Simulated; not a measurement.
zinc blende HgTe, (111) cell, strained to CdTe (held in plane at the lattice of CdTe): strain -0.46 and -0.46 % in plane, +0.35 % along the normal after relaxing.

```xyz
6
Lattice="4.6810 0.0000 0.0000 -2.3405 4.0539 0.0000 0.0000 0.0000 11.5597" Properties=species:S:1:pos:R:3 pbc="T T T"
Hg     0.0000     0.0000     0.0066
Te     0.0000     0.0000     2.8833
Hg     0.0000     2.7026     3.8598
Te     0.0000     2.7026     6.7365
Hg     2.3405     1.3513     7.7131
Te     2.3405     1.3513    10.5897
```

Methods: PBE (plane waves to 420 eV, PAW); r2SCAN (plane waves to 500 eV, PAW); PBE with spin-orbit coupling (plane waves to 420 eV, PAW); HSE06 (plane waves to 420 eV, PAW); HSE06 with spin-orbit coupling (plane waves to 420 eV, PAW). Geometries and values that name no level are of the first. Values not marked SOC have no spin–orbit coupling. Its k-point mesh 9×9×3, Fermi–Dirac width 0.01 eV. HSE06 ran on meshes of its own (6×6×2); its edges and gaps are taken over the mesh and over extra points off it, mostly where PBE has its edges.

All levels ran on one geometry.

```tsv
level	mesh	gap (eV)	valence edge over the mean potential (eV)	conduction edge (eV)
PBE	9×9×3	under 0.05	–	–
r2SCAN	9×9×3	under 0.05	–	–
HSE06	6×6×2	[?]	–	–
PBE+SOC	9×9×3	under 0.05	–	–
HSE06+SOC	6×6×2	[?]	–	–
```

Problem. Some entries are withheld; supply them.

Solution. 
- HSE06, gap (eV): under 0.05
- HSE06+SOC, gap (eV): under 0.05
